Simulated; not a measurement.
Consider KI in the rock salt structure (space group Fm-3m, No. 225).

```
KI
1.0
    0.00000     3.50280     3.50280
    3.50280     0.00000     3.50280
    3.50280     3.50280     0.00000
K I
1 1
Direct
  0.00000   0.00000   0.00000
  0.50000   0.50000   0.50000
```

Cartesian axes are those of the cell as printed.

All numbers come from plane-wave PAW DFT at the PBEsol level (unnamed code 420 eV), no spin-orbit coupling.

Before the change:

| Property | Value |
|---|---|
| Valley order | Γ 3.87 eV; X along ⟨100⟩ 4.79 eV |
| Valence-band top at Γ | 0.00, 0.00, 0.00 eV |

The change: tensile biaxial strain of 1.25 % in the plane normal to [111], as in epitaxy on a mismatched substrate; the out-of-plane cell vector and the atoms relax.

Question: What does the calculation give for the in-plane stress, ratio −ε⊥/ε∥, valley order and valence-band top at Γ after the change?

Answer: The mean in-plane stress (compression positive) comes out as -0.2 GPa; the ratio −ε⊥/ε∥ comes out as 1.15; the valley order (the lowest conduction-band minima on the path, energy above the VBM, named in the base's zone) becomes Γ 3.80 eV; X along [001] 4.76 eV (base: Γ 3.87 eV; X along ⟨100⟩ 4.79 eV); the valence-band top at Γ (three highest levels, from the VBM) changes from 0.00, 0.00, 0.00 eV to 0.00, -0.07, -0.07 eV.

With I present, leaving out spin-orbit coupling can change the band edges. The levels and masses belong to the bands next to the band gap. No phonon test of stability was made.
